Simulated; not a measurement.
A computed series for Cs2SnI6: pressure series

The parent structure is Cs2SnI6 (space group Fm-3m, No. 225; a = 11.550 Å).

Cell and atoms are relaxed at each pressure.

Method: PBEsol, no spin-orbit coupling.

Notes on the quantities. enthalpy: H = E + PV relative to the base's energy.

```json
[
 {"change": "base", "band gap": "zero", "enthalpy": "–", "volume per atom": "42.80 Å³"},
 {"change": "pressure −1 GPa", "band gap": "0.55 eV", "enthalpy": "-0.29 eV/atom", "volume per atom": "52.25 Å³"},
 {"change": "pressure 0.3 GPa", "band gap": "zero", "enthalpy": "+0.08 eV/atom", "volume per atom": "[?]"},
 {"change": "pressure 0.7 GPa", "band gap": "zero", "enthalpy": "+0.18 eV/atom", "volume per atom": "40.66 Å³"},
 {"change": "pressure 1.5 GPa", "band gap": "zero", "enthalpy": "+0.38 eV/atom", "volume per atom": "38.99 Å³"},
 {"change": "pressure 3 GPa", "band gap": "zero", "enthalpy": "+0.74 eV/atom", "volume per atom": "36.82 Å³"},
 {"change": "pressure 5 GPa", "band gap": "zero", "enthalpy": "+1.18 eV/atom", "volume per atom": "34.77 Å³"},
 {"change": "pressure 7.5 GPa", "band gap": "zero", "enthalpy": "+1.71 eV/atom", "volume per atom": "32.94 Å³"},
 {"change": "pressure 10 GPa", "band gap": "zero", "enthalpy": "+2.21 eV/atom", "volume per atom": "31.54 Å³"}
]
```

What belongs in the blanks?


- pressure 0.3 GPa, volume per atom: 41.77 Å³

Spin-orbit coupling, missing from the scalar runs, can matter with I. Load acts through the strain it causes; cell and atoms are relaxed under it. No phonon test of stability was made. No other phases were tried under pressure. All final runs are without spin polarisation. A zero or small gap of Cs2SnI6 can be the functional's error rather than a property of the material.
